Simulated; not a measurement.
The parent structure is HfO2 (space group P4_2/nmc, No. 137; a = 3.604 Å, c = 5.264 Å).

Computed with PBE (PAW; 420 eV plane waves; without spin-orbit coupling).

Carriers are added at fixed cell with a uniform background; the Fermi–Dirac width is that of 300 K.

One change was made to it. Results:

| quantity | base | after |
|---|---|---|
| Fermi level relative to the doped band's edge (positive inside the band; to 0.05 eV) | – | +0.70 eV |
| largest internal atomic displacement | – | 0.299 Å |
| gap between the host's bands | 4.67 eV | 3.51 eV |

Question: What was done to the base?
A) holes 7.0×10^21 cm⁻³
B) electrons 1.0×10^22 cm⁻³
C) electrons 2.0×10^22 cm⁻³

Answer: C, electrons 2.0×10^22 cm⁻³. For comparison, the gap between the host's bands in the other runs: electrons 1.0×10^22 cm⁻³ gives 4.67 eV; holes 7.0×10^21 cm⁻³ gives 4.77 eV.

Charged cell with a jellium background: band edges are those of the host's band count, energies are not comparable with the neutral cell, and many-body gap narrowing is missing. Spin-orbit coupling, missing from the scalar runs, can matter with Hf. Stability against distortions was not tested. This is not the structure that HfO2 has at room temperature and ambient pressure.
